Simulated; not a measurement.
Step 3 of the relaxation of F on the O site in crystalline InGaZnO4 (ordered Ga and Zn layers), charge +1: positions (Å) and forces (eV/Å). The numbers are results of PBE, PAW (plane waves to 420 eV), not measurements. Γ-point k-points, no spin polarisation. The relaxation began from host sites, with small random moves.

```
189
Lattice="-5.0340 8.7191 0.0000 10.0680 0.0000 0.0000 0.0000 0.0000 -26.1112" Properties=species:S:1:pos:R:3:forces:R:3 pbc="T T T"
In    -0.0054    -0.0001    -0.0723   -0.0312    0.0258   -0.0221
In     1.6782     0.9665   -17.5209   -0.0026    0.0038    0.0038
In    -0.0046     2.0106    -8.8600    0.0320    0.1129    0.1453
Ga    -0.0031    -0.0039   -20.5710    0.0255    0.0692   -0.0312
Ga     1.6645     0.9510   -11.8337    0.0660    0.0512    1.0090
Ga    -0.0017     1.9533    -3.1234   -0.1169   -0.0683   -0.9815
Zn    -0.0100     0.0056    -5.4657   -0.0390   -0.0617   -0.5463
Zn     1.6783     0.9671   -23.1262    0.0014    0.0009   -0.0296
Zn    -0.0001     1.9226   -14.4711    0.0221    0.0023    0.5850
O     -0.0138     0.0044    -3.2716    0.1407   -0.0945    0.8519
F     -0.0064     0.0030    -7.5497   -0.0019    0.0025   -0.4205
O     -0.0002     0.0001   -18.5917   -0.0059   -0.0186   -0.0214
O     -0.0011    -0.0005   -22.5664    0.0001   -0.0476    0.0544
O      1.6205     0.9316    -9.7712    0.1132    0.0393   -0.4319
O      1.6731     0.9548   -13.7711   -0.0084    0.0327   -0.8198
O      1.6767     0.9674   -20.5860   -0.0117   -0.0113    0.0172
O      1.6765     0.9695   -25.1296    0.0115   -0.0009   -0.0528
O     -0.0075     1.9276    -1.1895    0.0379    0.0483    0.3218
O      0.0044     1.9162    -5.1987   -0.0128    0.5949    0.7718
O      0.0072     1.9504   -11.7061   -0.0983   -0.1494   -0.6392
O      0.0002     1.9309   -16.4305    0.0032   -0.0003   -0.1030
In     3.3518     0.0020    -0.0955    0.0188    0.0051    0.0073
In     5.0336     0.9667   -17.5131    0.0108   -0.0096    0.0199
In     3.3538     1.9296    -8.7570   -0.0353   -0.0523    0.0699
Ga     3.3547    -0.0031   -20.5681   -0.0177   -0.0109   -0.0202
Ga     5.0312     0.9672   -11.8343    0.0409   -0.0160    1.0640
Ga     3.3470     1.9275    -3.1656    0.0215    0.1753   -0.6696
Zn     3.3504    -0.0057    -5.6436   -0.0876   -0.1585   -0.8873
Zn     5.0313     0.9690   -23.1296   -0.0038    0.0080   -0.0380
Zn     3.3546     1.9310   -14.4652   -0.0045   -0.0097    0.5918
O      3.3492    -0.0141    -3.2736   -0.0446    0.0844    0.6307
O      3.3216    -0.0255    -7.6973    0.1119    0.1196    0.2515
O      3.3560    -0.0019   -18.5878    0.0071    0.0040    0.0098
O      3.3553    -0.0007   -22.5593    0.0125   -0.0323   -0.0129
O      5.0375     0.9430    -9.8075   -0.0421    0.1120   -0.3837
O      5.0374     0.9913   -13.7854   -0.0372   -0.0562   -0.6421
O      5.0320     0.9674   -20.5804   -0.0121   -0.0047   -0.0014
O      5.0276     0.9738   -25.1344   -0.0160   -0.0211   -0.0215
O      3.3481     1.9344    -1.2060   -0.0141   -0.0377    0.1608
O      3.3424     1.9255    -5.1961    0.0870    0.1276    0.7396
O      3.3322     1.9181   -11.7028    0.0967    0.0380   -0.6018
O      3.3541     1.9352   -16.4281   -0.0175   -0.0089   -0.0913
In     6.7047     0.0018    -0.0801    0.0142    0.0287   -0.0894
In     8.3899     0.9676   -17.5194   -0.0059    0.0103   -0.0039
In     6.7138     1.9344    -8.7588    0.0111   -0.0350    0.1110
Ga     6.7083     0.0015   -20.5687    0.0296    0.0452   -0.0114
Ga     8.4061     0.9519   -11.8298   -0.1096    0.0664    0.9845
Ga     6.7059     1.9393    -3.1450    0.0603   -0.0098   -0.9157
Zn     6.6895     0.0101    -5.6709    0.1283   -0.0106   -0.6910
Zn     8.3894     0.9687   -23.1240    0.0030    0.0055   -0.0205
Zn     6.7195     1.9277   -14.4611   -0.0207    0.0308    0.5879
O      6.6999     0.0048    -3.2575   -0.0609   -0.0653    0.6347
O      6.7483    -0.0236    -7.6994   -0.1368    0.1311    0.1303
O      6.7119     0.0012   -18.5863   -0.0115   -0.0142   -0.0047
O      6.7115     0.0046   -22.5622   -0.0327   -0.0574    0.0135
O      8.4374     0.9365    -9.7741   -0.0593    0.0655   -0.4684
O      8.3981     0.9584   -13.7675    0.0177   -0.0148   -0.7693
O      8.3877     0.9696   -20.5843    0.0133   -0.0293    0.0064
O      8.3828     0.9704   -25.1227    0.0101    0.0021   -0.0668
O      6.7116     1.9339    -1.1982   -0.0113    0.0318    0.3182
O      6.7062     1.9355    -5.1915   -0.0337    0.1765    0.6630
O      6.7281     1.9235   -11.7056    0.0139   -0.0229   -0.5957
O      6.7139     1.9347   -16.4230    0.0194   -0.0180   -0.1209
In    -1.6829     2.9065    -0.0826   -0.0320   -0.0198   -0.0990
In     0.0001     3.8733   -17.5148   -0.0154    0.0082    0.0269
In    -1.6764     4.8445    -8.7401    0.0713    0.0311    0.0542
Ga    -1.6760     2.9071   -20.5720   -0.0415    0.0060    0.0184
Ga    -0.0014     3.8925   -11.8735   -0.0192   -0.1406    1.1682
Ga    -1.6705     4.8444    -3.1470   -0.0059   -0.1650   -0.8839
Zn    -1.6777     2.9049    -5.6800    0.0588   -0.1258   -0.5863
Zn     0.0016     3.8787   -23.1329    0.0063   -0.0184   -0.0167
Zn    -1.6935     4.8313   -14.4549   -0.0168    0.0273    0.5534
O     -1.6790     2.9012    -3.2588    0.0037    0.0806    0.5662
O     -1.6408     2.8870    -7.7090   -0.1730    0.0180    0.2445
O     -1.6788     2.9050   -18.5876    0.0205    0.0024    0.0062
O     -1.6751     2.9047   -22.5622    0.0141    0.0487   -0.0048
O     -0.0026     3.9181    -9.8477    0.0137    0.1232   -0.4217
O     -0.0062     3.8559   -13.8121    0.0593    0.0400   -0.6936
O      0.0008     3.8764   -20.5795    0.0156    0.0072   -0.0196
O     -0.0015     3.8768   -25.1380    0.0057    0.0005    0.0052
O     -1.6819     4.8403    -1.2003    0.0037    0.0299    0.2737
O     -1.6613     4.8363    -5.1901   -0.1041    0.0291    0.6798
O     -1.6849     4.8374   -11.7879    0.0322    0.0038   -0.6394
O     -1.6779     4.8413   -16.4239   -0.0241   -0.0071   -0.1000
In     1.6769     2.9059    -0.0944   -0.0151    0.0046   -0.0483
In     3.3562     3.8731   -17.5175    0.0070    0.0018    0.0188
In     1.6784     4.8405    -8.7371   -0.1240    0.0395   -0.0120
Ga     1.6768     2.9062   -20.5690   -0.0084   -0.0455   -0.0280
Ga     3.3620     3.8674   -11.8307   -0.0210    0.0036    1.0746
Ga     1.6839     4.8541    -3.1545   -0.0308   -0.0632   -0.7555
Zn     1.6812     2.9103    -5.6632   -0.2145   -0.0754   -0.7832
Zn     3.3556     3.8749   -23.1283    0.0102   -0.0499   -0.0651
Zn     1.6902     4.8305   -14.4565    0.0006    0.0204    0.5296
O      1.6631     2.9120    -3.2619    0.1797   -0.0050    0.5690
O      1.6355     2.8749    -7.7201    0.2206    0.1360    0.4482
O      1.6774     2.9034   -18.5888    0.0014    0.0077    0.0136
O      1.6802     2.9026   -22.5622   -0.0437    0.0612    0.0070
O      3.3445     3.8789    -9.8080    0.0823   -0.0088   -0.3378
O      3.3793     3.8553   -13.7772   -0.0800    0.0323   -0.7155
O      3.3551     3.8704   -20.5827    0.0013    0.0739   -0.0007
O      3.3532     3.8742   -25.1354    0.0045   -0.0057   -0.0363
O      1.6779     4.8443    -1.2024    0.0225    0.0101    0.2345
O      1.6887     4.8483    -5.1867    0.1060   -0.0451    0.6287
O      1.6843     4.8312   -11.7891   -0.0300    0.0127   -0.6364
O      1.6794     4.8413   -16.4302    0.0216   -0.0175   -0.0182
In     5.0275     2.9063    -0.1017    0.0388    0.0045   -0.0724
In     6.7127     3.8726   -17.5119    0.0084    0.0045    0.0099
In     5.0343     4.8481    -8.7462    0.0487    0.0357    0.0193
Ga     5.0312     2.9017   -20.5698    0.0722    0.0454   -0.0045
Ga     6.7070     3.8689   -11.8295    0.0309    0.0392    1.0300
Ga     5.0330     4.8487    -3.1626    0.0117   -0.0567   -0.7132
Zn     5.0181     2.9047    -5.6726    0.1384   -0.0641   -0.6330
Zn     6.7130     3.8711   -23.1332   -0.0016   -0.0016   -0.0076
Zn     5.0326     4.8394   -14.4589    0.0237    0.0264    0.5495
O      5.0307     2.9069    -3.2518   -0.1337    0.0024    0.4945
O      5.0365     2.8991    -7.6988   -0.0565    0.0580    0.2816
O      5.0369     2.9046   -18.5850   -0.0277   -0.0094   -0.0055
O      5.0357     2.9061   -22.5633   -0.0306   -0.0049    0.0255
O      6.7258     3.8832    -9.8071   -0.0973   -0.0334   -0.3522
O      6.6903     3.8536   -13.7798    0.0428    0.0560   -0.6806
O      6.7120     3.8716   -20.5816   -0.0268   -0.0015    0.0007
O      6.7044     3.8743   -25.1349    0.0104    0.0095   -0.0446
O      5.0311     4.8467    -1.2049    0.0044    0.0285    0.1974
O      5.0398     4.8426    -5.1958   -0.1331    0.0253    0.6771
O      5.0337     4.8679   -11.7074    0.0005   -0.1014   -0.5810
O      5.0334     4.8437   -16.4278   -0.0045    0.0164   -0.0613
In    -3.3608     5.8110    -0.0953    0.0001   -0.0397   -0.0150
In    -1.6779     6.7793   -17.5159    0.0138   -0.0106    0.0409
In    -3.2857     7.7099    -8.8516    0.0923   -0.0299    0.1769
Ga    -3.3597     5.8109   -20.5678    0.0775   -0.0625   -0.0312
Ga    -1.6540     6.7696   -11.8633   -0.1642    0.0172    1.0663
Ga    -3.3481     7.7402    -3.1243   -0.2314    0.0327   -0.9991
Zn    -3.3477     5.8052    -5.6530    0.0745    0.1463   -0.7816
Zn    -1.6820     6.7813   -23.1355   -0.0235    0.0091   -0.0143
Zn    -3.3608     7.7482   -14.4727    0.0030   -0.0283    0.5739
O     -3.3459     5.8100    -3.2714   -0.0692    0.0618    0.5997
O     -3.3524     5.8598    -7.7005   -0.0379   -0.2315    0.2778
O     -3.3542     5.8078   -18.5878   -0.0242    0.0156    0.0076
O     -3.3556     5.8051   -22.5604   -0.0108    0.0549   -0.0074
O     -1.6329     6.7552    -9.8475    0.0642   -0.0295   -0.3729
O     -1.6866     6.7843   -13.8043    0.0122   -0.0174   -0.7296
O     -1.6806     6.7784   -20.5772    0.0145    0.0144   -0.0082
O     -1.6829     6.7810   -25.1407   -0.0005    0.0103   -0.0100
O     -3.3728     7.7559    -1.1912    0.0705   -0.0372    0.2125
O     -3.3855     7.7600    -5.2077    0.3979   -0.2770    0.9011
O     -3.3426     7.7346   -11.7023   -0.0571    0.0739   -0.6411
O     -3.3609     7.7505   -16.4358    0.0082   -0.0082   -0.0664
In    -0.0029     5.8127    -0.0966    0.0004    0.0008   -0.0764
In     1.6783     6.7801   -17.5159   -0.0204    0.0056    0.0411
In    -0.0013     7.7446    -8.7317    0.0126   -0.0494    0.0775
Ga     0.0018     5.8132   -20.5707   -0.0889    0.0079    0.0311
Ga     1.6579     6.7566   -11.8669    0.1230    0.1488    1.1234
Ga    -0.0112     7.7478    -3.1460    0.2168    0.0190   -0.8613
Zn     0.0142     5.8109    -5.6569   -0.0826    0.0374   -0.7304
Zn     1.6741     6.7835   -23.1307   -0.0167    0.0250   -0.0467
Zn     0.0016     7.7636   -14.4536   -0.0136   -0.0218    0.5449
O      0.0012     5.8146    -3.2516    0.0269    0.0046    0.5422
O      0.0008     5.8066    -7.6778    0.0316   -0.0052    0.2333
O     -0.0001     5.8113   -18.5853    0.0116    0.0032   -0.0173
O     -0.0058     5.8186   -22.5601    0.0445   -0.0457   -0.0200
O      1.6290     6.7590    -9.8450   -0.0455   -0.1212   -0.3992
O      1.6899     6.7877   -13.8054   -0.0066   -0.0799   -0.7432
O      1.6745     6.7871   -20.5795    0.0435   -0.0659   -0.0208
O      1.6734     6.7783   -25.1354   -0.0038    0.0108   -0.0023
O     -0.0010     7.7549    -1.1988   -0.0665   -0.0204    0.2703
O      0.0019     7.7498    -5.1899   -0.1223   -0.0205    0.7024
O      0.0048     7.7523   -11.7954   -0.0305   -0.0025   -0.6189
O     -0.0002     7.7477   -16.4236    0.0028    0.0328   -0.1046
In     3.3542     5.8115    -0.0908   -0.0065    0.0012   -0.0561
In     5.0338     6.7786   -17.5255    0.0070   -0.0075    0.0326
In     3.2846     7.7150    -8.8605   -0.0848   -0.0603    0.1566
Ga     3.3500     5.8122   -20.5764    0.0401   -0.0249    0.0561
Ga     5.0340     6.7952   -11.8288    0.0270   -0.1063    0.9734
Ga     3.3291     7.7513    -3.1201    0.0565    0.1696   -1.0222
Zn     3.3631     5.8193    -5.6798   -0.0080    0.3198   -0.6077
Zn     5.0313     6.7756   -23.1246    0.0435    0.0214   -0.0496
Zn     3.3635     7.7524   -14.4697    0.0112   -0.0477    0.5424
O      3.3582     5.8322    -3.2613    0.0058   -0.1059    0.5210
O      3.3575     5.8674    -7.7142    0.0128   -0.2691    0.3733
O      3.3544     5.8099   -18.5887   -0.0043    0.0054   -0.0679
O      3.3504     5.8104   -22.5685   -0.0126    0.0191    0.0796
O      5.0368     6.8494    -9.7649   -0.0179   -0.1575   -0.4450
O      5.0353     6.7852   -13.7689   -0.0143    0.0156   -0.8179
O      5.0338     6.7792   -20.5854   -0.0747   -0.0179   -0.0005
O      5.0320     6.7777   -25.1297   -0.0069   -0.0034   -0.0324
O      3.3531     7.7611    -1.1853   -0.0148   -0.0535    0.2836
O      3.3425     7.8011    -5.2001   -0.1821   -0.6512    0.8025
O      3.3411     7.7262   -11.6958    0.0854    0.1739   -0.6556
O      3.3614     7.7501   -16.4353   -0.0100    0.0014   -0.0446
```

The cell's energy here lies 1.12 eV above the relaxed end, reached after 8 steps.
